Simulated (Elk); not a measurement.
Worked example: self-consistent single point of AlAs (F-43m, 2 atoms in the cell) in Elk.

Level of theory: PBEsol, all-electron FP-LAPW, Elk's shipped species files, APW+lo basis with extra local orbitals run with Elk.

```xyz
2
Lattice="0.0000 2.7877 2.7877 2.7877 0.0000 2.7877 2.7877 2.7877 0.0000" Properties=species:S:1:pos:R:3 pbc="T T T"
Al     0.0000     0.0000     0.0000
As     4.1815     4.1815     4.1815
```

Reference input (self-consistent single point, DFT, PBEsol, all-electron FP-LAPW, Elk's shipped species files, APW+lo basis with extra local orbitals): xctype = 22; rgkmax = 7.5; stype = 0; swidth = 0.0001 Ha; ngridk = 6 6 6; vkloff = 0.5 0.5 0.5; gmaxvr = 14 1/bohr; nxlo = 2; lorbcnd = true; rmtscf = 0.93; lmaxi = 3; maxscl = 100. This run's input differs from it in these lines:

```diff
@@ -7,3 +7,3 @@
 rgkmax
-  7.5
+  8.04
```

Output (repeated stretches shortened):

```
│ Self-consistent loop started │
│ Loop number : 1 │
 total energy                :     -2506.88355418
│ Loop number : 2 │
 total energy                :     -2506.81844786
RMS change in Kohn-Sham potential (target) :   0.4474308772     (  0.1000000000E-05)
Absolute change in total energy (target)   :   0.6510631708E-01 (  0.1000000000E-03)
│ Loop number : 3 │
 total energy                :     -2505.03914523
RMS change in Kohn-Sham potential (target) :   0.2843642301     (  0.1000000000E-05)
Absolute change in total energy (target)   :    1.795579218     (  0.1000000000E-03)
│ Loop number : 4 │
   [... lines left out ...]
Absolute change in total energy (target)   :   0.3610813442E-03 (  0.1000000000E-03)
│ Loop number : 13 │
 total energy                :     -2501.95687333
RMS change in Kohn-Sham potential (target) :   0.2027855586E-06 (  0.1000000000E-05)
Absolute change in total energy (target)   :   0.1218117632E-03 (  0.1000000000E-03)
│ Loop number : 14 │
 total energy                :     -2501.95686553
RMS change in Kohn-Sham potential (target) :   0.6349942570E-07 (  0.1000000000E-05)
Absolute change in total energy (target)   :   0.3825596104E-04 (  0.1000000000E-03)
Convergence targets achieved

│ Loop number : 15 │

Energies :
 Fermi                       :     0.174260863040
 total energy                :     -2501.95686738

Density of states at Fermi energy :   0.8503670652E-05
 (states/Hartree/unit cell)

Estimated indirect band gap :   0.5845334639E-01
 from k-point     56 to k-point     40
Estimated direct band gap   :   0.1065297536
 at k-point     56

Charges :
 core                        :    22.00000000
 valence                     :    24.00000000
 interstitial                :    3.802718327
 muffin-tins (core leakage)
  species :    1 (Al)
   atom    1                 :    10.98665355     (  0.1088580629E-02)
  species :    2 (As)
   atom    1                 :    31.21062812     (  0.4068900889E-03)
 total in muffin-tins        :    42.19728167
 total calculated charge     :    45.98392515
 total charge                :    46.00000000
 error                       :   0.1607484916E-01

│ Self-consistent loop stopped │
```

The run converged in 15 iterations. The count includes the last loop, which Elk runs after its targets are met. Against the reference run the total energy goes down by 16.6 meV/atom and the gap on the mesh stays at 1.591 eV.

The starting cell comes from a database of computed structures (which also holds hypothetical and non-ambient phases and stackings), without a prior relaxation at this level. Its lattice was rescaled by a random factor within 2.5 % of one. Values depend on the basis (sphere radii, cutoffs, local orbitals), which need not be converged. The shifted mesh does not hold Γ, so a gap read on it misses any band edge there.
